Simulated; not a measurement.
## rock-salt TiN (0 0 1) on silicon (0 0 1), 2 Ti added to 5 surface sites at each interface (film strained to the substrate, started from cuts of the bulks and a machine-learned relaxation)

A periodic stack without vacuum, rock-salt TiN (0 0 1) on silicon (0 0 1), 2 Ti added to 5 surface sites at each interface (film strained to the substrate, started from cuts of the bulks and a machine-learned relaxation): substrate slab Si60, film N48Ti52, surface cells [[-3, -1], [-1, -2]] and [[0, -2], [4, 2]], film strained by +1.8 and +1.8 %, outermost planes Si/Si and NTi/NTi as cut, which need not be the usual terminations and can put a slab off its formula.

The start was prepared with a machine-learned potential, and the result is one local minimum, with the in-plane cell held and forces under 0.04 eV/Å; the film can end far from its bulk form.

Calculation: PBE (plane waves to 420 eV, PAW). Spin–orbit coupling is left out; the runs are not spin-polarised; PBE gaps are too small against experiment. Its k-point mesh 3×3×1, Fermi–Dirac width 0.05 eV.

* **interface area**: 74.8 Å²
* **period**: 30.18 Å
* **gaps between the outermost planes at the two interfaces**: -0.25 and 0.06 Å
* **Si–Ti contacts across the interfaces within 1.22 times the sum of covalent radii**: 43, mean 2.78 Å
* **N–Si contacts across the interfaces within 1.22 times the sum of covalent radii**: 4, mean 1.86 Å
* **hole barrier (PBE)**: 0.49 eV
* **electron barrier (PBE)**: 0.12 eV

```yaml
crystal:
  lattice:
    - [8.64845, -0.00003, -0.13849]
    - [-0.00043, 8.64880, -0.02450]
    - [-2.29004, 0.76622, 30.21762]
  atoms:
    - { symbol: Si, position: [0.68858, 0.60577, 0.04000] }
    - { symbol: Si, position: [0.28500, 0.81287, 0.05153] }
    - { symbol: Si, position: [0.48916, 0.17951, 0.05829] }
    - { symbol: Si, position: [0.07929, 0.40595, 0.04056] }
    - { symbol: Si, position: [0.88718, 0.99045, 0.05157] }
    - { symbol: Si, position: [0.48829, 0.76293, 0.00434] }
    - { symbol: Si, position: [0.09539, 0.97638, 0.00897] }
    - { symbol: Si, position: [0.29450, 0.30391, 0.00711] }
    - { symbol: Si, position: [0.84244, 0.46940, 0.98976] }
    - { symbol: Si, position: [0.64862, 0.02271, 0.00989] }
    - { symbol: Si, position: [0.81810, 0.29985, 0.13773] }
    - { symbol: Si, position: [0.41315, 0.49664, 0.13488] }
    - { symbol: Si, position: [0.62558, 0.88598, 0.14085] }
    - { symbol: Si, position: [0.20586, 0.10132, 0.13999] }
    - { symbol: Si, position: [0.02126, 0.68861, 0.13955] }
    - { symbol: Si, position: [0.60663, 0.40256, 0.09035] }
    - { symbol: Si, position: [0.19340, 0.59500, 0.08963] }
    - { symbol: Si, position: [0.39753, 0.98518, 0.10257] }
    - { symbol: Si, position: [0.99707, 0.20582, 0.09052] }
    - { symbol: Si, position: [0.80660, 0.78142, 0.09449] }
    - { symbol: Si, position: [0.74597, 0.58279, 0.22964] }
    - { symbol: Si, position: [0.34524, 0.78710, 0.22863] }
    - { symbol: Si, position: [0.54505, 0.18842, 0.22802] }
    - { symbol: Si, position: [0.14767, 0.38760, 0.22979] }
    - { symbol: Si, position: [0.94477, 0.98810, 0.22946] }
    - { symbol: Si, position: [0.53105, 0.68427, 0.18406] }
    - { symbol: Si, position: [0.12785, 0.89137, 0.18404] }
    - { symbol: Si, position: [0.33087, 0.29632, 0.18299] }
    - { symbol: Si, position: [0.93350, 0.48890, 0.18487] }
    - { symbol: Si, position: [0.73375, 0.09284, 0.18315] }
    - { symbol: Si, position: [0.87761, 0.27758, 0.32149] }
    - { symbol: Si, position: [0.47635, 0.47844, 0.31959] }
    - { symbol: Si, position: [0.67320, 0.88279, 0.31814] }
    - { symbol: Si, position: [0.27301, 0.08108, 0.32010] }
    - { symbol: Si, position: [0.07374, 0.68077, 0.31891] }
    - { symbol: Si, position: [0.66270, 0.37937, 0.27515] }
    - { symbol: Si, position: [0.26110, 0.58425, 0.27459] }
    - { symbol: Si, position: [0.45777, 0.98596, 0.27359] }
    - { symbol: Si, position: [0.06068, 0.18356, 0.27482] }
    - { symbol: Si, position: [0.85799, 0.78346, 0.27377] }
    - { symbol: Si, position: [0.80133, 0.58004, 0.40794] }
    - { symbol: Si, position: [0.40146, 0.77352, 0.40875] }
    - { symbol: Si, position: [0.60208, 0.16036, 0.41079] }
    - { symbol: Si, position: [0.20900, 0.37868, 0.41016] }
    - { symbol: Si, position: [0.00003, 0.95696, 0.41322] }
    - { symbol: Si, position: [0.58812, 0.68121, 0.36290] }
    - { symbol: Si, position: [0.18521, 0.87595, 0.36494] }
    - { symbol: Si, position: [0.39213, 0.27485, 0.36548] }
    - { symbol: Si, position: [0.99204, 0.47948, 0.36529] }
    - { symbol: Si, position: [0.78996, 0.06969, 0.36603] }
    - { symbol: Si, position: [0.93631, 0.30795, 0.48875] }
    - { symbol: Si, position: [0.53698, 0.48493, 0.49702] }
    - { symbol: Si, position: [0.67447, 0.76928, 0.50420] }
    - { symbol: Si, position: [0.37669, 0.08400, 0.51094] }
    - { symbol: Si, position: [0.02444, 0.56281, 0.51276] }
    - { symbol: Si, position: [0.70319, 0.37541, 0.44914] }
    - { symbol: Si, position: [0.30879, 0.59235, 0.45809] }
    - { symbol: Si, position: [0.51669, 0.95661, 0.45957] }
    - { symbol: Si, position: [0.11673, 0.16398, 0.45082] }
    - { symbol: Si, position: [0.90331, 0.75700, 0.46366] }
    - { symbol: N, position: [0.24717, 0.56171, 0.64379] }
    - { symbol: N, position: [0.74800, 0.56086, 0.64273] }
    - { symbol: N, position: [0.49549, 0.81207, 0.64239] }
    - { symbol: N, position: [0.99576, 0.81081, 0.64165] }
    - { symbol: N, position: [0.24651, 0.06189, 0.64279] }
    - { symbol: N, position: [0.74590, 0.06098, 0.64220] }
    - { symbol: N, position: [0.49716, 0.31134, 0.64287] }
    - { symbol: N, position: [0.99711, 0.31141, 0.64365] }
    - { symbol: N, position: [0.47305, 0.57201, 0.57651] }
    - { symbol: N, position: [0.96828, 0.56560, 0.56973] }
    - { symbol: N, position: [0.71983, 0.81748, 0.56337] }
    - { symbol: N, position: [0.22199, 0.81737, 0.57053] }
    - { symbol: N, position: [0.48006, 0.06575, 0.56954] }
    - { symbol: N, position: [0.97158, 0.06575, 0.57259] }
    - { symbol: N, position: [0.72839, 0.31119, 0.57401] }
    - { symbol: N, position: [0.22890, 0.31917, 0.57309] }
    - { symbol: N, position: [0.29135, 0.55045, 0.78144] }
    - { symbol: N, position: [0.79183, 0.54994, 0.78277] }
    - { symbol: N, position: [0.54223, 0.80115, 0.78158] }
    - { symbol: N, position: [0.04108, 0.80001, 0.78110] }
    - { symbol: N, position: [0.29197, 0.05071, 0.78204] }
    - { symbol: N, position: [0.79116, 0.05038, 0.78142] }
    - { symbol: N, position: [0.54126, 0.30023, 0.78279] }
    - { symbol: N, position: [0.04135, 0.30075, 0.78197] }
    - { symbol: N, position: [0.51969, 0.55590, 0.71374] }
    - { symbol: N, position: [0.01917, 0.55576, 0.71234] }
    - { symbol: N, position: [0.76899, 0.80547, 0.71245] }
    - { symbol: N, position: [0.26865, 0.80651, 0.71247] }
    - { symbol: N, position: [0.51896, 0.05629, 0.71246] }
    - { symbol: N, position: [0.01958, 0.05606, 0.71327] }
    - { symbol: N, position: [0.76914, 0.30562, 0.71384] }
    - { symbol: N, position: [0.26984, 0.30598, 0.71304] }
    - { symbol: N, position: [0.33096, 0.54235, 0.92054] }
    - { symbol: N, position: [0.84558, 0.54437, 0.93236] }
    - { symbol: N, position: [0.59404, 0.79210, 0.91990] }
    - { symbol: N, position: [0.08660, 0.78392, 0.92059] }
    - { symbol: N, position: [0.33560, 0.03713, 0.92262] }
    - { symbol: N, position: [0.83890, 0.03743, 0.92229] }
    - { symbol: N, position: [0.58299, 0.29420, 0.92364] }
    - { symbol: N, position: [0.08083, 0.29012, 0.92168] }
    - { symbol: N, position: [0.56461, 0.54496, 0.85285] }
    - { symbol: N, position: [0.06325, 0.54561, 0.85239] }
    - { symbol: N, position: [0.81539, 0.79457, 0.85232] }
    - { symbol: N, position: [0.31467, 0.79598, 0.85150] }
    - { symbol: N, position: [0.56456, 0.04578, 0.85199] }
    - { symbol: N, position: [0.06455, 0.04370, 0.85176] }
    - { symbol: N, position: [0.81379, 0.29504, 0.85320] }
    - { symbol: N, position: [0.31301, 0.29491, 0.85205] }
    - { symbol: Ti, position: [0.49842, 0.56022, 0.64492] }
    - { symbol: Ti, position: [0.99551, 0.56058, 0.64279] }
    - { symbol: Ti, position: [0.74617, 0.80777, 0.64304] }
    - { symbol: Ti, position: [0.24472, 0.81139, 0.64136] }
    - { symbol: Ti, position: [0.49557, 0.06259, 0.64335] }
    - { symbol: Ti, position: [0.99785, 0.06113, 0.64453] }
    - { symbol: Ti, position: [0.74943, 0.31379, 0.64427] }
    - { symbol: Ti, position: [0.24626, 0.31252, 0.64188] }
    - { symbol: Ti, position: [0.23813, 0.56819, 0.57739] }
    - { symbol: Ti, position: [0.71449, 0.55516, 0.57503] }
    - { symbol: Ti, position: [0.47499, 0.81132, 0.57635] }
    - { symbol: Ti, position: [0.97112, 0.82830, 0.57490] }
    - { symbol: Ti, position: [0.21225, 0.06853, 0.57612] }
    - { symbol: Ti, position: [0.73205, 0.07327, 0.57714] }
    - { symbol: Ti, position: [0.48961, 0.32336, 0.57447] }
    - { symbol: Ti, position: [0.96845, 0.30428, 0.57595] }
    - { symbol: Ti, position: [0.54345, 0.54994, 0.78270] }
    - { symbol: Ti, position: [0.04061, 0.55145, 0.78235] }
    - { symbol: Ti, position: [0.79219, 0.79957, 0.78263] }
    - { symbol: Ti, position: [0.29196, 0.80254, 0.78251] }
    - { symbol: Ti, position: [0.54173, 0.05116, 0.78194] }
    - { symbol: Ti, position: [0.04205, 0.04889, 0.78205] }
    - { symbol: Ti, position: [0.79142, 0.30114, 0.78320] }
    - { symbol: Ti, position: [0.29229, 0.29909, 0.78304] }
    - { symbol: Ti, position: [0.26795, 0.55542, 0.71267] }
    - { symbol: Ti, position: [0.76963, 0.55622, 0.71280] }
    - { symbol: Ti, position: [0.51925, 0.80870, 0.71178] }
    - { symbol: Ti, position: [0.01875, 0.80538, 0.71184] }
    - { symbol: Ti, position: [0.27051, 0.05684, 0.71194] }
    - { symbol: Ti, position: [0.76800, 0.05499, 0.71163] }
    - { symbol: Ti, position: [0.52018, 0.30372, 0.71248] }
    - { symbol: Ti, position: [0.01819, 0.30612, 0.71257] }
    - { symbol: Ti, position: [0.57453, 0.55419, 0.91955] }
    - { symbol: Ti, position: [0.09169, 0.54764, 0.91747] }
    - { symbol: Ti, position: [0.83946, 0.79510, 0.91785] }
    - { symbol: Ti, position: [0.33550, 0.78158, 0.91879] }
    - { symbol: Ti, position: [0.59781, 0.03281, 0.92010] }
    - { symbol: Ti, position: [0.07678, 0.02966, 0.91955] }
    - { symbol: Ti, position: [0.84744, 0.27853, 0.91980] }
    - { symbol: Ti, position: [0.32146, 0.29686, 0.92048] }
    - { symbol: Ti, position: [0.31647, 0.54305, 0.85064] }
    - { symbol: Ti, position: [0.81052, 0.54208, 0.85124] }
    - { symbol: Ti, position: [0.55981, 0.79603, 0.85112] }
    - { symbol: Ti, position: [0.06886, 0.79846, 0.85011] }
    - { symbol: Ti, position: [0.31521, 0.04710, 0.85287] }
    - { symbol: Ti, position: [0.81349, 0.04710, 0.85137] }
    - { symbol: Ti, position: [0.56131, 0.29634, 0.85406] }
    - { symbol: Ti, position: [0.06610, 0.29063, 0.85140] }
    - { symbol: Ti, position: [0.19118, 0.81807, 0.50439] }
    - { symbol: Ti, position: [0.23328, 0.34544, 0.50649] }
    - { symbol: Ti, position: [0.35604, 0.02365, 0.98723] }
    - { symbol: Ti, position: [0.58604, 0.30466, 0.98769] }
```
